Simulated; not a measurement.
The starting structures come from a database of crystals and need not be the phases stable at ambient conditions.

 Where the default PAW files enter, the runs use the earlier of the program's two default sets.

Here is the system:

```xyz
12
Lattice="5.5107 0.0000 0.0000 -2.2828 5.0156 0.0000 1.6139 2.5078 4.6340" Properties=species:S:1:pos:R:3 pbc="T T T"
Hf     0.0000     0.0000     0.0000
Hf     0.4725     5.0156     2.3170
Si     4.3693     2.5078     2.3170
Si     1.6139     2.5078     0.0000
O      4.5328     5.4582     3.7762
O      5.6742     2.9504     3.1748
O      1.4762     3.8788     0.8578
O      4.2315     3.8788     1.4592
O      3.0643     2.0652     3.1748
O      1.7517     1.1368     0.8578
O      4.5070     1.1368     1.4592
O      1.9229     4.5730     3.7762
```

Space group of this cell: I4_1/amd. The cell is taken as given; by r2SCAN its mean pressure is 2.1 GPa.

Method: r2SCAN (plane waves, PAW).

The current runs along the normal of the first two printed vectors; no spin-orbit coupling. Scaled by the factor s: all lengths (ions clamped). Meshes 8×8×8 and 6×6 across the current in all rows.

```
s     mean pressure (GPa)  slowest mid-gap decay constant κ (1/Å)
----  -------------------  --------------------------------------
0.98                 20.4                                   0.480
1.00                  2.1                                   0.462
1.02                -11.8                                       ?
```

Q: Take the slope of the slowest mid-gap decay constant κ against ln s from the two given rows, extrapolate to s = 1.02, and say what the run there gives.

A: Slope = (0.480 − 0.462) / ln 0.98 = -0.891 1/Å. The line gives 0.462 + (-0.891) × ln 1.02 = 0.444 1/Å. The run gives 0.442 1/Å, close to the line. The small difference is within what rounding and the energy grid around mid-gap can make, so it shows no curvature.
